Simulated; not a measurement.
ZnSe (R3m), the program with PBE with spin-orbit coupling, rigid bands: Condition of this run: biaxial stress in (111) of 1.6 GPa (compression positive) (the target of the relaxation). band gap 1.25 eV, N_c = 9.05e17 cm⁻³ and N_v = 1.06e19 cm⁻³ at 300 K, conductivity masses of 0.111 mₑ (electrons) and 0.548 mₑ (holes). Take k_BT = 0.02585 eV.

Problem. A film of it is 8 nm thick. Estimate the confinement energies in an infinite well.

Solution. ħ²π²/(2m t²) = 0.376 eV·nm²/(m/mₑ × t²) gives 52.9 meV for electrons and 10.7 meV for holes, so the gap would widen to about 1.31 eV. Finite barriers and nonparabolic bands lower this, and with several valleys or bands the heaviest mass along the normal sets the lowest level, not this average.

Problem. Find the intrinsic carrier density and the intrinsic Fermi level.

Solution. n_i = √(N_c N_v) exp(−E_g/2k_BT) = 3.10e18 × exp(−24.18) = 9.8e7 cm⁻³. The level lies (k_BT/2) ln(N_v/N_c) = 32 meV from mid-gap (positive towards the conduction band). Each 0.1 eV added to the gap lowers n_i by a factor of 6.9.

Problem. What thermal injection velocity √(2k_BT/πm) limits a ballistic channel?

Solution. 1.61e7 cm/s for electrons and 7.27e6 cm/s for holes, a ratio of √(m_h/m_e) = 2.22, for dilute carriers.

Rigid, parabolic bands with the computed gap; masses take one relaxation time for all states. Geometry: cell and atoms relaxed with PBEsol.
